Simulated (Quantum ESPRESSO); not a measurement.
A zone-centre phonon calculation of HfPd2 (I4/mmm, 3 atoms in the cell) with Quantum ESPRESSO.

Method: LDA (PZ), GBRV 1.5 ultrasoft (LDA) pseudopotentials (plane waves; Quantum ESPRESSO).

```
HfPd2
1.0
   -1.69453     1.69453     4.34401
    1.69453    -1.69453     4.34401
    1.69453     1.69453    -4.34401
Hf Pd
1 2
Direct
  0.00000   0.00000   0.00000
  0.33903   0.33903   0.00000
  0.66097   0.66097   0.00000
```

Reference input (self-consistent single point, DFT, LDA (PZ), plane waves, GBRV 1.5 ultrasoft (LDA) pseudopotentials): ecutwfc = 40 Ry; ecutrho = 320 Ry; occupations = smearing; smearing = fd; degauss = 0.0073499 Ry; potentials = {Hf: hf_lda_v1.uspp.F.UPF, Pd: pd_lda_v1.4.uspp.F.UPF}; K_POINTS = automatic 6 6 6 0 0 0; conv_thr = 1e-10 Ry. This run's input differs from it in these lines:

```diff
@@ -12,4 +12,4 @@
  ntyp = 2
- ecutwfc = 40
- ecutrho = 320
+ ecutwfc = 28
+ ecutrho = 224
  occupations = 'smearing'
```

Step 2 (ph.x):

```fortran
phonons at the zone centre
&INPUTPH
 prefix = 'scf'
 outdir = './work'
 tr2_ph = 1.0d-14
 fildyn = 'dyn.G'
/
0.0 0.0 0.0
```

Step 3 (dynmat.x):

```fortran
&INPUT
 fildyn = 'dyn.G'
 asr = 'simple'
/
```

Output, abridged:

Output of step 1:

```
     Self-consistent Calculation

     iteration #  1     ecut=    28.00 Ry     beta= 0.70

     negative rho (up, down):  2.439E-01 0.000E+00

     total energy              =    -541.14256025 Ry
     estimated scf accuracy    <      23.11659153 Ry

     iteration #  2     ecut=    28.00 Ry     beta= 0.70

     negative rho (up, down):  2.479E-01 0.000E+00

     total energy              =    -554.65105714 Ry
     estimated scf accuracy    <      36.78375201 Ry

     iteration #  3     ecut=    28.00 Ry     beta= 0.70

     negative rho (up, down):  2.544E-01 0.000E+00

     total energy              =    -556.30904962 Ry
     estimated scf accuracy    <       5.07725292 Ry

   [... 9 blocks of this kind left out ...]

     iteration # 13     ecut=    28.00 Ry     beta= 0.70

     negative rho (up, down):  2.614E-01 0.000E+00

     total energy              =    -556.22970545 Ry
     estimated scf accuracy    <          2.0E-09 Ry

     iteration # 14     ecut=    28.00 Ry     beta= 0.70

     negative rho (up, down):  2.614E-01 0.000E+00
     End of self-consistent calculation

     the Fermi energy is    17.5962 ev

!    total energy              =    -556.22970545 Ry
     estimated scf accuracy    <          3.4E-11 Ry
     smearing contrib. (-TS)   =      -0.00336353 Ry
     internal energy E=F+TS    =    -556.22634192 Ry

     convergence has been achieved in  14 iterations

     negative rho (up, down):  2.614E-01 0.000E+00

     Forces acting on atoms (cartesian axes, Ry/au):

     atom    1 type  1   force =    -0.00000000   -0.00000000    0.00000000
     atom    2 type  2   force =     0.00000000    0.00000000    0.00163860
     atom    3 type  2   force =     0.00000000    0.00000000   -0.00163860

     Total force =     0.002317     Total SCF correction =     0.000014

     negative rho (up, down):  2.614E-01 0.000E+00
          total   stress  (Ry/bohr**3)                   (kbar)     P=     -508.81
  -0.00342420   0.00000000   0.00000000         -503.72        0.00        0.00
   0.00000000  -0.00342420   0.00000000            0.00     -503.72        0.00
   0.00000000  -0.00000000  -0.00352811            0.00       -0.00     -519.00

   JOB DONE.
```

Output of step 2:

```
     Reading xml data from directory:

     ./work/scf.save/

     G-vector sticks info
     --------------------
     sticks:   dense  smooth     PW     G-vecs:    dense   smooth      PW
     Sum        1327     661    261                19043     6723    1701

     negative rho (up, down):  2.614E-01 0.000E+00
     Reading collected, re-writing distributed wavefunctions in ./work/

     Number and degeneracy of irreps per q-point
       N         xq(1)         xq(2)         xq(3)   N irreps
       1   0.000000000   0.000000000   0.000000000       6
        1   2   1   1   2   2

     Calculation of q =    0.0000000   0.0000000   0.0000000

     phonons at the zone centre

     bravais-lattice index     =            0
     lattice parameter (alat)  =       9.3753  a.u.
   [... lines left out ...]

     Atomic displacements:
     There are    6 irreducible representations

     Representation     1      1 modes -  To be done

     Representation     2      2 modes -  To be done

     Representation     3      1 modes -  To be done

     Representation     4      1 modes -  To be done

     Representation     5      2 modes -  To be done

     Representation     6      2 modes -  To be done

     Alpha used in Ewald sum =   2.1000

     negative rho (up, down):  2.614E-01 0.000E+00
     Representation #   1 mode #   1

     Self-consistent Calculation

      iter #   1   av.it.:   8.1
      thresh= 1.000E-02 alpha_mix =  0.700 |ddv_scf|^2 =  1.547E-04

      iter #   2   av.it.:  11.9
      thresh= 1.244E-03 alpha_mix =  0.700 |ddv_scf|^2 =  4.452E-04

   [... 5 blocks of this kind left out ...]

      iter #   8   av.it.:  11.6
      thresh= 4.878E-08 alpha_mix =  0.700 |ddv_scf|^2 =  3.422E-15
     End of self-consistent calculation

     Convergence has been achieved

     Representation #   2 modes #   2   3

     Self-consistent Calculation

      iter #   1   av.it.:   8.1
      thresh= 1.000E-02 alpha_mix =  0.700 |ddv_scf|^2 =  7.988E-06

      iter #   2   av.it.:  13.7
      thresh= 2.826E-04 alpha_mix =  0.700 |ddv_scf|^2 =  1.782E-06

   [... 3 blocks of this kind left out ...]

      iter #   6   av.it.:  14.1
      thresh= 2.009E-08 alpha_mix =  0.700 |ddv_scf|^2 =  5.844E-16

     End of self-consistent calculation

     Convergence has been achieved

   [... 3 blocks of this kind left out ...]

     Representation #   6 modes #   8   9

     Self-consistent Calculation

      iter #   1   av.it.:   6.5
      thresh= 1.000E-02 alpha_mix =  0.700 |ddv_scf|^2 =  1.440E-06

      iter #   2   av.it.:  13.4
   [... lines left out ...]
 **************************************************************************

     Mode symmetry, D_4h(4/mmm) point group:

     freq (   1-   2) =        -13.1  [cm-1]   --> E_u  X_5' M_5'  I
     freq (   3-   3) =         -8.0  [cm-1]   --> A_2u X_4' M_4'  I
     freq (   4-   5) =        127.4  [cm-1]   --> E_g  X_5  M_5   R
     freq (   6-   7) =        127.5  [cm-1]   --> E_u  X_5' M_5'  I
     freq (   8-   8) =        138.5  [cm-1]   --> A_2u X_4' M_4'  I
     freq (   9-   9) =        182.5  [cm-1]   --> A_1g X_1  M_1   R
   JOB DONE.
```

Output of step 3:

```
     diagonalizing the dynamical matrix ...

 q =      0.00000000     0.00000000     0.00000000
 **************************************************************************
     freq (    1) =      -0.000000 [THz] =      -0.000003 [cm-1]
 (  0.431797   0.000000    -0.382983   0.000000    -0.014457   0.000000   )
 (  0.431797   0.000000    -0.382983   0.000000    -0.014457   0.000000   )
 (  0.431797   0.000000    -0.382983   0.000000    -0.014457   0.000000   )
     freq (    2) =      -0.000000 [THz] =      -0.000002 [cm-1]
 ( -0.380831   0.000000    -0.431206   0.000000     0.048602   0.000000   )
 ( -0.380831   0.000000    -0.431206   0.000000     0.048602   0.000000   )
 ( -0.380831   0.000000    -0.431206   0.000000     0.048602   0.000000   )
     freq (    3) =       0.000000 [THz] =       0.000002 [cm-1]
 (  0.043037  -0.000000     0.026813  -0.000000     0.575119  -0.000000   )
 (  0.043037  -0.000000     0.026813  -0.000000     0.575119  -0.000000   )
 (  0.043037  -0.000000     0.026813  -0.000000     0.575119  -0.000000   )
     freq (    4) =
     Polarizability (A^3 units)
     multiply by 1.000000 for Clausius-Mossotti correction
         0.000000    0.000000    0.000000
         0.000000    0.000000    0.000000
         0.000000    0.000000    0.000000

     IR activities are in (D/A)^2/amu units

# mode   [cm-1]    [THz]      IR
    1     -0.00   -0.0000    0.0000
    2     -0.00   -0.0000    0.0000
    3      0.00    0.0000    0.0000
   [... 6 lines left out ...]

   JOB DONE.
cm-1]
 ( -0.000000   0.000000     0.000000   0.000000    -0.000000   0.000000   )
 ( -0.122813   0.000000    -0.696360   0.000000     0.000000   0.000000   )
 (  0.122813   0.000000     0.696360   0.000000     0.000000   0.000000   )
     freq (    8) =       4.157349 [THz] =     138.674245 [cm-1]
 (  0.000000   0.000000     0.000000   0.000000    -0.644620   0.000000   )
 (  0.000000   0.000000     0.000000   0.000000     0.540585   0.000000   )
 ( -0.000000   0.000000    -0.000000   0.000000     0.540585   0.000000   )
     freq (    9) =       5.478954 [THz] =     182.758247 [cm-1]
 ( -0.000000   0.000000     0.000000   0.000000     0.000000   0.000000   )
 ( -0.000000   0.000000     0.000000   0.000000    -0.707107   0.000000   )
 (  0.000000   0.000000    -0.000000   0.000000     0.707107   0.000000   )
 **************************************************************************
```

The run converged in 14 iterations. 

Summary of the result:
- Free energy E − TS = -7567.8907 eV
- Fermi level (on the code's own zero) = 17.60 eV
- Pressure = -50.88 GPa (mostly an artefact of the low cutoff: the reference input at 40 Ry gives -6.89 GPa for the same cell)
- Largest force (vector length) = 0.042 eV/Å (not converged with the cutoff either: 0.020 eV/Å at 40 Ry)
- Zone-centre frequencies (cm⁻¹; negative means imaginary) = 0, 0, 0, 128, 128, 128, 128, 139, 183

The starting cell comes from a database of computed structures (which also holds hypothetical and non-ambient phases and stackings), without a prior relaxation at this level. Its lattice was rescaled by up to half a per cent. Spin polarisation is off.
